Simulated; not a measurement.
An input for Ca 10H (hchhhhhchh) (a stacking that need not occur in nature):

Input:
```yaml
crystal:
  lattice:
    - [3.909121556, -0.000000027, 0.00000002]
    - [-1.954560752, 3.385398588, 0.000000024]
    - [0.00000016, 0.000000319, 31.917843736]
  atoms:
    - { symbol: Ca, position: [0.0, 0.0, 0.0] }
    - { symbol: Ca, position: [0.6666667, 1.3333333, 0.1] }
    - { symbol: Ca, position: [0.3333333, 0.6666667, 0.2] }
    - { symbol: Ca, position: [0.6666667, 1.3333333, 0.3] }
    - { symbol: Ca, position: [0.3333333, 0.6666667, 0.4] }
    - { symbol: Ca, position: [0.6666667, 1.3333333, 0.5] }
    - { symbol: Ca, position: [0.3333333, 0.6666667, 0.6] }
    - { symbol: Ca, position: [0.6666667, 1.3333333, 0.7] }
    - { symbol: Ca, position: [0.0, 0.0, 0.8] }
    - { symbol: Ca, position: [0.6666667, 1.3333333, 0.9] }
basis:
  ecutwfc: 420
  ecutrho_ratio: 4
  xc_grid: 2
kpoints:
  mp_grid: { grid: [21, 21, 2] }
hamiltonian:
  xc: pbe
  dispersion: none
  pseudopotentials: { kind: paw }
scf:
  n_extra_bands: 20
  occupations: { method: fermi_dirac, width: 0.05 }
output:
  forces: true
  stress: true
relax:
  f_tol: 0.01
  max_steps: 60
  cell: { stress_tol: 0.03 }
```

The numbers are results of PBE (plane waves to 420 eV, PAW), not measurements. No spin–orbit coupling. Its k-point mesh 21×21×2, Fermi–Dirac width 0.05 eV.

Q: Write the closing report of this run, without the band table and long remarks, to eight decimals at most.

A: 
```
SCF converged after 4 iterations
Free energy (F): -18168.619384 eV
Harris-Foulkes:  -18168.619384 eV  (|F-HF|=4.37e-11)
Internal energy: -18168.515050 eV  (E = F + TS)
E sigma→0 (E₀):  -18168.567217 eV
Entropy (-TS):   -0.104334 eV (-10.433 meV/atom)
Fermi energy:    4.969410 eV
--- Per-component energies (eV) ---
  E_band       = -1755.199014
  E_kinetic    = 2754.875238
  E_local      = -8499.189052  (includes V_loc(G=0)·N_el)
  E_nonlocal   = 636.587909
  E_hartree    = 2845.375004
  E_xc         = -1358.731767
  E_vxc        = -1693.554091  (∫ρ·V_xc dr)
  E_paw        = -8582.405126  (= ΣΔE_a)
  E_vpaw       = -644.668943  (= ΣTr[D̂ρ^β])
  E_aug_tail   = -0.000062  (compensation charges beyond the density's cutoff)
  E_ewald      = -5965.027194
  E_smearing   = -0.104334  (= −TS)
  E_closure    = 0.000000  (closes the sum)
  Σ components = -18168.619384   (vs F -18168.619384, Δ=0.00e0)
--- Forces (eV/Å), atoms counted from 1 ---
  atom   1  Ca    0.00000000    0.00000000     0.00250477
  atom   2  Ca    0.00000000    0.00000000     0.00022158
  atom   3  Ca     0.00000000     0.00000000    -0.00196194
  atom   4  Ca    0.00000000    0.00000000     0.00029981
  atom   5  Ca     0.00000000     0.00000000     0.00000000
  atom   6  Ca     0.00000000     0.00000000    -0.00029981
  atom   7  Ca    0.00000000    0.00000000     0.00196194
  atom   8  Ca     0.00000000     0.00000000    -0.00022158
  atom   9  Ca     0.00000000     0.00000000    -0.00250477
  atom  10  Ca     0.00000000     0.00000000     0.00000000
  max |Σ_I F_I| component: 2.27e-18 eV/Å
--- Stress (GPa, compression-positive) ---
        0.000600      0.000000       0.000000
       0.000000       0.000600       0.000000
        0.000000       0.000000      -0.004527
  P = ⅓ Tr σ = -0.0011 GPa (-0.011 kbar)
--- Relaxed structure (3 steps of the walk, 3 accepted, 1 SCFs on fresh bases) ---
  F+E_penalty+E_count = -18168.61938384 eV   max|allowed force component| = 2.505e-3 eV/Å   (the final SCF, on the basis selected at the relaxed cell)
  cell:  # Å, volume = 423.6317 Å³
    - [3.90139302, -2.84547391e-8, 0.0]
    - [-1.95069648, 3.37870548, 0.0]
    - [-1.66103581e-9, 0.0, 32.13796464]
  atoms:
    - { symbol: Ca, position: [0.0, 0.0, 9.61994402e-5] }
    - { symbol: Ca, position: [0.66666667, 1.33333333, 0.09992541] }
    - { symbol: Ca, position: [0.33333333, 0.66666667, 0.19976307] }
    - { symbol: Ca, position: [0.66666667, 1.33333333, 0.29992015] }
    - { symbol: Ca, position: [0.33333333, 0.66666667, 0.4] }
    - { symbol: Ca, position: [0.66666667, 1.33333333, 0.50007985] }
    - { symbol: Ca, position: [0.33333333, 0.66666667, 0.60023693] }
    - { symbol: Ca, position: [0.66666667, 1.33333333, 0.70007459] }
    - { symbol: Ca, position: [0.0, 0.0, 0.79990380] }
    - { symbol: Ca, position: [0.66666667, 1.33333333, 0.9] }
```

Cost: very roughly 10 core-minutes.
